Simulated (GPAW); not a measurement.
# Several settings converged on TiC (I4mm, 2 atoms in the cell)

```xyz
2
Lattice="0.0000 2.1585 2.1585 2.1585 0.0000 2.1585 2.1585 2.1585 0.0000" Properties=species:S:1:pos:R:3 pbc="T T T"
Ti     0.0000     0.0000     0.0500
C      2.1585     2.1585     2.1585
```

Base method: PBE, GPAW PAW datasets PBE (gpaw-data 1.0.1) (plane waves; GPAW).

Base settings: mode = pw; ecut = 950 eV; xc = PBE; kpts = 6 6 6; mesh shift (steps) = 0 0 0; occupations.name = fermi-dirac; occupations.width = 0.1 eV; nbands = -6; convergence.density = 1e-05 e/electron; convergence.energy = 1e-05 eV/electron.

The count of work is k-points × plane waves × bands × iterations; it is no time. Core times come from one kind of shared machine, to one figure; runs under 30 s give none.

**Shifted k-point meshes**

In this ladder: kpts_shift = 0.5 0.5 0.5.

Only quantities that move along the ladder and can be compared are tabulated.

| kpts | free energy less the last step's (meV/atom) | largest difference of a force vector from the last step's (eV/Å) | count of work / last | core time / last (rough) |
|---|---|---|---|---|
| 2 2 2 | -85.98 | 0.225 | 0.0095 | – |
| 4 4 4 | 13.53 | 0.022 | 0.076 | – |
| 6 6 6 | 3.54 | 0.016 | 0.24 | 0.3 |
| 8 8 8 | 0.44 | 0.004 | 0.49 | 0.5 |
| 10 10 10 | 0.00 | 0.000 | 1.0 | 1 |

Coarsest kpts that holds the forces within 0.02 eV/Å of the last step, with all finer ones: 6 6 6, at 0.24 of the last step's count of work and about 0.3 of the last step's time; the step before is off by 0.022 eV/Å.

Coarsest kpts that holds the free energy within 2 meV/atom of the last step, with all finer ones: 8 8 8; the step before is off by 3.5 meV/atom.

**The k-point mesh at a smearing width of 0.05 eV**

In this ladder: occupations.width = 0.05 eV.

The second cell is the first with its lattice scaled by 0.98.

Only quantities that move along the ladder and can be compared are tabulated.

| kpts | free energy less the last step's (meV/atom) | energy of the compressed cell less the first (meV/atom) | largest difference of a force vector from the last step's (eV/Å) | count of work / last | core time / last (rough) |
|---|---|---|---|---|---|
| 5 5 5 | 15.86 | 48.70 | 0.216 | 0.055 | – |
| 7 7 7 | 2.43 | 48.31 | 0.027 | 0.093 | 0.2 |
| 10 10 10 | 0.36 | 48.48 | 0.003 | 0.24 | 0.3 |
| 12 12 12 | -0.27 | 48.42 | 0.000 | 0.40 | 0.5 |
| 17 17 17 | 0.00 | 48.38 | 0.000 | 1.0 | 1 |

Coarsest kpts that holds the energy of the compressed cell less the first within 0.2 meV/atom of the last step, with all finer ones: 7 7 7, at 0.093 of the last step's count of work and about 0.2 of the last step's time; the step before is off by 0.31 meV/atom.

Coarsest kpts that holds the free energy within 5 meV/atom of the last step, with all finer ones: 7 7 7, at 0.093 of the last step's count of work and about 0.2 of the last step's time; the step before is off by 16 meV/atom.

Coarsest kpts that holds the forces within 0.01 eV/Å of the last step, with all finer ones: 10 10 10, at 0.24 of the last step's count of work and about 0.3 of the last step's time; the step before is off by 0.027 eV/Å.

The energy difference between the two cells stays within 1 meV/atom of the last step's from 5 5 5 on, the total only from 10 10 10 on: much of the error is common to both cells and cancels.

**The mesh under tetrahedron occupations**

In this ladder: occupations.name = improved-tetrahedron-method; occupations.width = default.

Only quantities that move along the ladder and can be compared are tabulated.

```csv
kpts,free energy less the last step's (meV/atom),largest difference of a force vector from the last step's (eV/Å),count of work / last,core time / last (rough)
6 6 6,10.84,0.201,0.11,–
7 7 7,5.64,0.127,0.12,–
8 8 8,3.28,0.087,0.14,0.2
13 13 13,-0.17,0.012,0.53,0.4
16 16 16,0.00,0.000,1.0,1
```

Coarsest kpts that holds the forces within 0.02 eV/Å: not settled: the last two steps still differ by 0.012 eV/Å, over half the tolerance, so the ladder does not show it.

Coarsest kpts that holds the free energy within 1 meV/atom of the last step, with all finer ones: 13 13 13, at about 0.4 of the last step's time; the step before is off by 3.3 meV/atom.

On the base run: the starting cell has typed, rounded lattice constants, without a prior relaxation at this level. Its lattice was rescaled by up to half a per cent. One atom was moved a little off its site on purpose. Spin polarisation is off. Without a gap this mesh is coarse (it stands for a supercell whose shortest vector is 18 Å).
